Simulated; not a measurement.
## The (111) surface of rock-salt CaO in its 1x1 cell (cut with top plane Ca, bottom plane Ca), relaxed from an ideal cut (the real face may reconstruct), outermost plane spacing 1.39 Å in the ideal cut (one of several cuts of this face), with 1 Ca a cell over the bulk's ratio

All values below come from PBE (plane waves to 420 eV, PAW).

Set-up: 9 atoms, Ca5O4, 11.2 Å thick at the start; mesh 9x9x1; 0.025 eV smearing; dipole correction on; all atoms relaxed; held to the start's symmetry, so lower structures may exist; no spin (no spin-polarised run to compare, though such a face may carry moments), no spin-orbit, no U. The slab shows no gap on its mesh.

```
Item                                                                                          Result
-------------------------------------------------------------------  -------------------------------
ionisation potential (bulk valence edge below the top vacuum level)                          7.27 eV
energy released by relaxation                                                               0.006 eV
cost                                                                 around 100 core-seconds (rough)
```
